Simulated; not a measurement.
Au interstitial in beta tin. Method: PBE, PAW (plane waves to 420 eV).

The input as run:

Input:
```yaml
crystal:
  lattice:
    - [5.94312563, 5.94312563, 0.0]
    - [-5.94312563, 5.94312563, 0.0]
    - [0.0, 0.0, 12.8680594]
  atoms:
    - { symbol: Sn, position: [0.0, 0.0425856451, 0.0] }
    - { symbol: Sn, position: [-0.0106165747, 0.4657838514, 0.142677538] }
    - { symbol: Sn, position: [0.2553642729, 0.2655181567, 0.0664807226] }
    - { symbol: Sn, position: [0.2357014943, 0.7421805728, 0.1848645877] }
    - { symbol: Sn, position: [0.4686533087, -0.0007584733, 0.1244218856] }
    - { symbol: Sn, position: [0.5, 0.4984890196, 0.0] }
    - { symbol: Sn, position: [0.7285621209, 0.2308139365, 0.1874399513] }
    - { symbol: Sn, position: [0.7079098443, 0.7466027775, 0.0892531466] }
    - { symbol: Sn, position: [0.0000022415, 0.0045078074, 0.2503174117] }
    - { symbol: Sn, position: [0.0022162519, 0.5012232571, 0.3775547886] }
    - { symbol: Sn, position: [0.249094768, 0.2488420766, 0.3177392222] }
    - { symbol: Sn, position: [0.2489818706, 0.7530711221, 0.4315158986] }
    - { symbol: Sn, position: [0.4994996749, -0.0003427847, 0.3746112021] }
    - { symbol: Sn, position: [0.4986608505, 0.5013825287, 0.2538011159] }
    - { symbol: Sn, position: [0.7489797593, 0.2523885162, 0.433466585] }
    - { symbol: Sn, position: [0.7542013271, 0.7536423409, 0.3235853903] }
    - { symbol: Sn, position: [0.0, 0.0012052429, 0.5] }
    - { symbol: Sn, position: [-0.0022162519, 0.5012232571, 0.6224452114] }
    - { symbol: Sn, position: [0.2510202407, 0.2523885162, 0.566533415] }
    - { symbol: Sn, position: [0.2457986729, 0.7536423409, 0.6764146097] }
    - { symbol: Sn, position: [0.5005003251, -0.0003427847, 0.6253887979] }
    - { symbol: Sn, position: [0.5, 0.5059102034, 0.5] }
    - { symbol: Sn, position: [0.750905232, 0.2488420766, 0.6822607778] }
    - { symbol: Sn, position: [0.7510181294, 0.7530711221, 0.5684841014] }
    - { symbol: Sn, position: [-0.0000022415, 0.0045078074, 0.7496825883] }
    - { symbol: Sn, position: [0.0106165747, 0.4657838514, 0.857322462] }
    - { symbol: Sn, position: [0.2714378791, 0.2308139365, 0.8125600487] }
    - { symbol: Sn, position: [0.2920901557, 0.7466027775, 0.9107468534] }
    - { symbol: Sn, position: [0.5313466913, -0.0007584733, 0.8755781144] }
    - { symbol: Sn, position: [0.5013391495, 0.5013825287, 0.7461988841] }
    - { symbol: Sn, position: [0.7446357271, 0.2655181567, 0.9335192774] }
    - { symbol: Sn, position: [0.7642985057, 0.7421805728, 0.8151354123] }
    - { symbol: Au, position: [0.0, 0.7174985172, 0.0] }
  host:
    repeats: [1, 1, 4]
    atoms:
      - { symbol: Sn, position: [0.0, 0.0, 0.0] }
      - { symbol: Sn, position: [0.0, 0.5, 0.5] }
      - { symbol: Sn, position: [0.25, 0.25, 0.25] }
      - { symbol: Sn, position: [0.25, 0.75, 0.75] }
      - { symbol: Sn, position: [0.5, 0.0, 0.5] }
      - { symbol: Sn, position: [0.5, 0.5, 0.0] }
      - { symbol: Sn, position: [0.75, 0.25, 0.75] }
      - { symbol: Sn, position: [0.75, 0.75, 0.25] }
basis:
  ecutwfc: 420
  ecutrho_ratio: 4
  xc_grid: 2
kpoints:
  mp_grid: { grid: [5, 5, 3], shift: [0.0, 0.0, 0.0] }
hamiltonian:
  xc: pbe
  dispersion: none
  pseudopotentials: { paw: { folder: ./paw }, kind: paw }
scf:
  n_extra_bands: 56
  occupations: { method: fermi_dirac, width: 0.05 }
checkpoint:
  read: qp0m0.run
  write: qp0m0.mesh.run
  write_every: 1000
  write_wavefunctions: false
output:
  forces: true
  eigenvalues: true
  eigenstates:
    kpoints:
      - [0.0, 0.0, 0.0]
    e_range: [-1.0, 1.0]
    localisation: true
```

Output (later SCF tables left out, long numbers rounded):

```
WARN dft: RAYON_NUM_THREADS=4 ignored (pool sized by the plan → 4); use --threads N
Pseudopotentials: kind: paw
Pseudopotential: Sn, paw, valence charge 14
Pseudopotential: Au, paw, valence charge 19
Functional definition: PBE
Crystal: 33 atoms, lattice volume = 909.019 Å³
Basis set: ecut = 420 eV, 17775 PW (Γ), exchange–correlation on 120×120×180 points (8 copies of the dense FFT grid, shifted against one another)
Bands: 290, of which v1, the nominal top of the filled ones, is band 234 counted from 1 (233 counted from 0)
Symmetry: 2 space group operations
Space group: P2 (ITA 3), of the structure as read, at distance tolerance 9.7e-5 Å
k-points: 24 of 75 (time reversal used)
Initial density: read from a saved state, or passed on in memory by an earlier SCF of this step, an earlier step, the calling program or the single point that …
Stability of the state it starts from, as read at its close in the unpolarized treatment …
Initial wavefunctions: pseudopotential atomic-orbital guess
Eigensolver: davidson
Functional: x = pbe(κ = 0.804, μ = 0.219515), c = pbe(β = 0.066725)
iter 1 solved again at ethr=1.18e-8 eV; its pass at ethr=3.10e-3 eV (dr2=5.53e-5 eV) is discarded
SCF iter   1: F=—  HF=-205926.877492 eV  |F-HF|=—  |Δ(HF+E_count)|=         —  Δρ=1.53e-6  dr2=5.87e-8  ethr=1.18e-8  ⟨swp⟩=4.7  Hψ=50041  notcnv=0  defer=2
all-band conjugate gradients solve this SCF's bands
preconditioner: auto → Kerker (q_TF=auto, 2.442 Å⁻¹)
SCF iter   2: F=-205926.877491 eV  HF=-205926.877491 eV  |F-HF|=1.98e-8  |Δ(HF+E_count)|=   8.46e-7  Δρ=1.04e-6  dr2=3.55e-8  ethr=1.26e-11  ⟨swp⟩=10.0  Hψ=30299  notcnv=0
SCF 1 converged in 2 iterations: F = -205926.877491 eV  dr2 = 3.55e-8
NSCF: frozen V_eff on 1 k-points
SCF converged after 2 iterations
Free energy (F): -205926.877491 eV
Harris-Foulkes:  -205926.877491 eV  (|F-HF|=1.98e-8)
Internal energy: -205926.727993 eV  (E = F + TS)
E sigma→0 (E₀):  -205926.802742 eV
Entropy (-TS):   -0.149498 eV (-4.530 meV/atom)
Fermi energy:    10.648542 eV
--- Per-component energies (eV) ---
  E_band       = -3085.340995
  E_kinetic    = 5933.266386
  E_local      = -35970.207657  (includes V_loc(G=0)·N_el)
  E_nonlocal   = 4732.347206
  E_hartree    = 17889.239067
  E_xc         = -4237.953106
  E_vxc        = -2822.368631  (∫ρ·V_xc dr)
  E_paw        = -149544.309174  (= ΣΔE_a)
  E_vpaw       = -10736.865268  (= ΣTr[D̂ρ^β])
  E_aug_tail   = 0.011019  (compensation charges beyond the density's cutoff)
  E_ewald      = -44729.121736
  E_smearing   = -0.149498  (= −TS)
  E_closure    = -0.000000  (closes the sum)
  Σ components = -205926.877491   (vs F -205926.877491, Δ=0.00e0)
  [band-id]    e_kinetic+e_local+e_nonlocal+2·e_hartree+e_vxc+e_vpaw+e_augmentation_tail = -3085.338810   (vs E_band -3085.340995, Δ=2.18e-3)
--- Forces (eV/Å), atoms counted from 1 ---
  atom   1  Sn     0.00069509    -0.00069509    -0.00000000
  atom   2  Sn    -0.00438176     0.00694105    -0.00765064
  atom   3  Sn    -0.00013695     0.00236605     0.00116545
  atom   4  Sn    -0.00043977    -0.00244675    -0.00414008
  atom   5  Sn    -0.00375577    -0.00046186    -0.00169010
  atom   6  Sn    -0.00075994     0.00075994    -0.00000000
  atom   7  Sn     0.00051901    -0.00241155     0.00148265
  atom   8  Sn    -0.00252200    -0.00490285     0.00090207
  atom   9  Sn    -0.00148749     0.00000948    -0.00005239
  atom  10  Sn    -0.00181685     0.00326103     0.00059201
  atom  11  Sn     0.00106092     0.00256799    -0.00010467
  atom  12  Sn     0.00335325     0.00132826    -0.00041580
  atom  13  Sn     0.00062740     0.00047179     0.00198035
  atom  14  Sn    -0.00088595    -0.00225429     0.00135433
  atom  15  Sn     0.00032682    -0.00205223    -0.00149598
  atom  16  Sn    -0.00017314    -0.00233352     0.00084741
  atom  17  Sn    -0.00080692     0.00080692    -0.00000000
  atom  18  Sn    -0.00326103     0.00181685    -0.00059201
  atom  19  Sn     0.00205223    -0.00032682     0.00149598
  atom  20  Sn     0.00233352     0.00017314    -0.00084741
  atom  21  Sn    -0.00047179    -0.00062740    -0.00198035
  atom  22  Sn     0.00269816    -0.00269816    -0.00000000
  atom  23  Sn    -0.00256799    -0.00106092     0.00010467
  atom  24  Sn    -0.00132826    -0.00335325     0.00041580
  atom  25  Sn    -0.00000948     0.00148749     0.00005239
  atom  26  Sn    -0.00694105     0.00438176     0.00765064
  atom  27  Sn     0.00241155    -0.00051901    -0.00148265
  atom  28  Sn     0.00490285     0.00252200    -0.00090207
  atom  29  Sn     0.00046186     0.00375577     0.00169010
  atom  30  Sn     0.00225429     0.00088595    -0.00135433
  atom  31  Sn    -0.00236605     0.00013695    -0.00116545
  atom  32  Sn     0.00244675     0.00043977     0.00414008
  atom  33  Au     0.00796561    -0.00796561    -0.00000000
  max |Σ_I F_I| component: 2.84e-6 eV/Å
--- Band table (eV; the first three rows and the last of 24) ---
  k-point 0: bands = [bands 223 to 244 of 290] ["9.4894", "9.5141", "9.5196", "10.4026", "10.4629", "10.5138", "10.5748", "10.6021", "10.7060", "10.7779", "10.8293", "10.8595", "11.0105", "11.0180", "11.0615", "11.1559", "11.3727", "11.9469", "11.9725", "12.0007", "12.0221", "12.2126"]
  k-point 1: bands = [bands 223 to 244 of 290] ["9.2703", "9.3145", "9.8583", "9.9022", "9.9090", "10.0185", "10.1814", "10.5684", "10.7744", "10.9832", "11.0092", "11.0814", "11.1777", "11.2238", "11.2521", "11.2890", "11.3617", "11.6584", "11.9472", "12.0689", "12.0967", "12.1125"]
  k-point 2: bands = [bands 223 to 244 of 290] ["9.6767", "9.7502", "9.8642", "9.8931", "9.9005", "9.9385", "10.0673", "10.2700", "10.3242", "10.4403", "10.5745", "10.5858", "10.6788", "10.7659", "10.9343", "11.0408", "11.2525", "11.5116", "11.5731", "11.8939", "11.9798", "12.0193"]
  k-point 23: bands = [bands 223 to 244 of 290] ["9.3266", "9.3796", "9.4453", "9.5007", "9.5533", "9.6255", "9.8807", "10.0333", "10.3195", "10.4441", "10.6173", "10.7042", "10.7604", "10.9401", "11.0605", "11.1780", "11.3202", "11.7952", "11.8770", "11.9067", "12.0084", "12.1098"]
```
